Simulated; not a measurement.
Starting structure for H2 on the 1x1 (101) (indexed on the two-atom tetragonal cell) surface of TiAl (cut with top plane Al + Ti), one in a 2x1 cell, started at the site 'top Ti'.

```
CELL_PARAMETERS angstrom
      5.65099     0.00000     0.00000
      0.00000     4.95231     0.00000
      0.00000     0.00000    26.00000
ATOMIC_POSITIONS crystal
  Al 0.00000 0.66085 0.36361
  Al 0.50000 0.66085 0.36361
  Ti 0.25000 0.16285 0.36891
  Ti 0.75000 0.16285 0.36891
  Al 0.00000 0.34787 0.45491
  Al 0.50000 0.34787 0.45491
  Ti 0.25000 0.84801 0.45596
  Ti 0.75000 0.84801 0.45596
  Al 0.00000 0.02454 0.54509
  Al 0.50000 0.02454 0.54509
  Ti 0.25000 0.52440 0.54404
  Ti 0.75000 0.52440 0.54404
  Al 0.00000 0.71156 0.63639
  Al 0.50000 0.71156 0.63639
  Ti 0.25000 0.20957 0.63109
  Ti 0.75000 0.20957 0.63109
  H  0.18276 0.20957 0.74332
  H  0.31724 0.20957 0.74332
```

Level of theory: PBE with D3(BJ) dispersion (plane waves to 420 eV, PAW).

Model: 18-atom slab, 7.1 Å thick at the start under the adsorbate (thin: gaps and levels are the slab's own), 5x6x1 mesh, Fermi-Dirac 0.1 eV, dipole correction, 8 atoms held, the rest relaxed; start symmetry kept, larger cells not searched; no spin, no spin-orbit, no U. Held atoms (counted from 1): 1, 2, 3, 4, 5, 6, 7, 8.

Question: Which atoms move most when this structure relaxes, how far, and what energy is gained?

Answer: the energy falls by 0.53 eV. At the end both H atoms are bonded to the same Ti, at 1.89 Å, and the molecule is stretched but not split (H–H 0.88 Å). In D3-corrected PBE it is, or lies within 0.03 eV of, the lowest of the starts that converged. Moves over a fifth of the largest (Å, atoms counted from 1):

| atom | Δx | Δy | Δz |
|---|---|---|---|
| H17 | -0.06 | 0.33 | -1.23 |
| H18 | 0.06 | 0.33 | -1.23 |

Path of the relaxation:

| step | E − E_final (eV) | largest force component (eV/Å) |
|---|---|---|
| 1 | 0.532 | 0.164 |
| 2 | 0.467 | 0.151 |
| 4 | 0.293 | 0.502 |
| 5 | 0.168 | 0.566 |
| 6 | 0.067 | 0.262 |
| 7 | 0.024 | 0.458 |
| 9 | 0.001 | 0.027 |
| 10 | 0.000 | 0.026 |
